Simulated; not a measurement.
**A computed series for ZrN: thickness series**

Consider ZrN in the rock salt structure (space group Fm-3m, No. 225).

```
CELL_PARAMETERS angstrom
      0.00000     2.29737     2.29737
      2.29737     0.00000     2.29737
      2.29737     2.29737     0.00000
ATOMIC_POSITIONS crystal
  N  0.00000 0.00000 0.00000
  Zr 0.50000 0.50000 0.50000
```

Cartesian axes are those of the cell as printed.

Free-standing slabs normal to the z axis with 15 Å of vacuum; in-plane cell held at bulk.

Levels (PAW): PBE (420 eV, no spin-orbit coupling); r2SCAN (500 eV, without spin-orbit coupling).

The base cell above is that of PBE; each level relaxes its own structures.

```csv
case,"shortest interatomic distance, PBE","shortest interatomic distance, r2SCAN"
1 layer,2.297 Å,2.293 Å
2 layers,2.242 Å,?
3 layers,2.161 Å,2.157 Å
4 layers,2.143 Å,2.134 Å
5 layers,2.179 Å,2.179 Å
6 layers,2.142 Å,?
7 layers,2.168 Å,?
```

Problem. Complete the table.

Solution. 
- 2 layers, shortest interatomic distance, r2SCAN: 2.231 Å
- 6 layers, shortest interatomic distance, r2SCAN: 2.135 Å
- 7 layers, shortest interatomic distance, r2SCAN: 2.162 Å

The two levels differ by at most 0.011 Å. They put the cases in the same order, except for 4 and 6 layers, which are almost equal at both levels and swap places.

No symmetry-breaking start was tried, so stability is untested.
